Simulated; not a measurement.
For SnS2 (model structure, started from the 3R-MoS2 type, R3m, No. 160, 3 atoms in the cell), PBE (PAW) gives:

| Quantity | Value |
|---|---|
| equilibrium lattice constant a | 3.618 Å |
| c axis length | 20.190 Å |
| enthalpy of formation | -0.115 eV/atom |

What does PBE-D3(BJ) (plane waves, PAW) give for the same quantities?


- lattice constant a: 3.594 Å (shrinks by 0.7 %)
- lattice parameter c: 17.492 Å (drops by 13 %)
- formation enthalpy: -0.177 eV/atom (moves by -0.062 eV/atom)

Changes are worked out from the printed values.

Unless a cell is named, each level is at its own relaxed cell (PBE 25.44, PBE-D3(BJ) 21.75 Å³/atom).

Levels without +SOC leave out spin–orbit coupling, which shifts energies and cells of such heavy elements.

The program's density-functional and Hartree–Fock values are scalar-relativistic unless marked +SOC, with PAW data made under PBE.

A model structure was made by putting elements into a prototype or built by hand; it is no filed structure, need not be a known phase, and can be a saddle point held by its symmetry.
